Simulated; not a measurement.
An input (PBE (PAW; 420 eV plane waves; spin-orbit coupling left out)):

Input:
```yaml
crystal:
  lattice:
    - [-3.1231144322, 3.1231144322, 2.5532424725]
    - [3.1231144322, -3.1231144322, 2.5532424725]
    - [3.1231144322, 3.1231144322, -2.5532424725]
  atoms:
    - { symbol: Al, position: [0.1514313603, 0.6514313603, 0.8028627206] }
    - { symbol: Al, position: [0.3485686397, 0.1514313603, 0.5] }
    - { symbol: Al, position: [0.6514313603, 0.8485686397, 0.5] }
    - { symbol: Al, position: [0.8485686397, 0.3485686397, 0.1971372794] }
    - { symbol: Zn, position: [0.75, 0.75, 0] }
    - { symbol: Zn, position: [0.25, 0.25, 0] }
basis: { ecutwfc: 420, ecutrho_ratio: 4, xc_grid: 2, fft_grid_basis: typed }
kpoints: { mp_grid: { grid: [12, 12, 12] } }
hamiltonian:
  xc: pbe
  dispersion: none
  pseudopotentials: { kind: paw }
scf: { occupations: { method: fermi_dirac, width: 0.05 }, convergence: { dr2_threshold: 0.0000000006 } }
output: { forces: true, stress: true }
checkpoint: { write: state.ck, write_every: 1000 }
```

Problem. Which set-up lines will the program print for symmetry, k-points, plane waves at Γ and bands?

Solution. Space group I4/mcm (ITA 140) with 16 operations, k-points 163 of 1728, 1945 plane waves at Γ, 24 bands.

A substituted structure can be a hypothetical phase: it was relaxed in the symmetry of its start and not tested for stability.
